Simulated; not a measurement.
Reference: MgO (Fm-3m), r2SCAN, rigid bands (plane waves, PAW, scalar-relativistic); axes and stresses refer to this cell.

```
CELL_PARAMETERS angstrom
      0.00000     2.10707     2.10707
      2.10707     0.00000     2.10707
      2.10707     2.10707     0.00000
ATOMIC_POSITIONS crystal
  Mg 0.00000 0.00000 0.00000
  O  0.50000 0.50000 0.50000
```

The Seebeck coefficient, n-type 1e19 cm⁻³ is -178 μV/K and the band gap is 5.61 eV. The Seebeck coefficient, p-type 1e19 cm⁻³ is 506 μV/K.

Q: Change: biaxial stress in (001) of 9 GPa (compression positive). What happens to Seebeck coefficient, n-type 1e19 cm⁻³, band gap, Seebeck coefficient, p-type 1e19 cm⁻³?

A: Seebeck coefficient, n-type 1e19 cm⁻³ moves little, to -181 μV/K; band gap grows to 5.89 eV; Seebeck coefficient, p-type 1e19 cm⁻³ decreases to 438 μV/K.

Q: Change: biaxial stress in (111) of 6 GPa (compression positive). What happens to Seebeck coefficient, n-type 1e19 cm⁻³, band gap, Seebeck coefficient, p-type 1e19 cm⁻³?

A: Seebeck coefficient, n-type 1e19 cm⁻³ moves little, to -180 μV/K; band gap increases to 5.80 eV; Seebeck coefficient, p-type 1e19 cm⁻³ falls to 457 μV/K.

Q: Change: biaxial stress in (111) of 9 GPa (compression positive). What happens to Seebeck coefficient, n-type 1e19 cm⁻³, band gap, Seebeck coefficient, p-type 1e19 cm⁻³?

A: Seebeck coefficient, n-type 1e19 cm⁻³ moves little, to -181 μV/K; band gap increases to 5.89 eV; Seebeck coefficient, p-type 1e19 cm⁻³ drops to 454 μV/K.

Q: Change: hydrostatic pressure of -3 GPa (compression positive). What happens to Seebeck coefficient, n-type 1e19 cm⁻³, band gap, Seebeck coefficient, p-type 1e19 cm⁻³?

A: Seebeck coefficient, n-type 1e19 cm⁻³ moves little, to -176 μV/K; band gap decreases to 5.42 eV; Seebeck coefficient, p-type 1e19 cm⁻³ moves little, to 508 μV/K.

Q: Change: hydrostatic pressure of 3 GPa (compression positive). What happens to Seebeck coefficient, n-type 1e19 cm⁻³, band gap, Seebeck coefficient, p-type 1e19 cm⁻³?

A: Seebeck coefficient, n-type 1e19 cm⁻³ moves little, to -179 μV/K; band gap increases to 5.80 eV; Seebeck coefficient, p-type 1e19 cm⁻³ moves little, to 503 μV/K.

Q: Change: uniaxial stress along [001] of -9 GPa (compression positive). What happens to Seebeck coefficient, n-type 1e19 cm⁻³, band gap, Seebeck coefficient, p-type 1e19 cm⁻³?

A: Seebeck coefficient, n-type 1e19 cm⁻³ moves little, to -176 μV/K; band gap decreases to 5.26 eV; Seebeck coefficient, p-type 1e19 cm⁻³ drops to 407 μV/K.

Seebeck coefficients are for the stated density at 300 K, with one relaxation time for all states and whether or not that doping can be reached. Spin-orbit coupling is left out unless a row names it. Cells and atoms were relaxed with PBEsol, and stresses and pressures are the targets of that relaxation, not r2SCAN's own.  The structure type is held under load, also where the real crystal would transform.
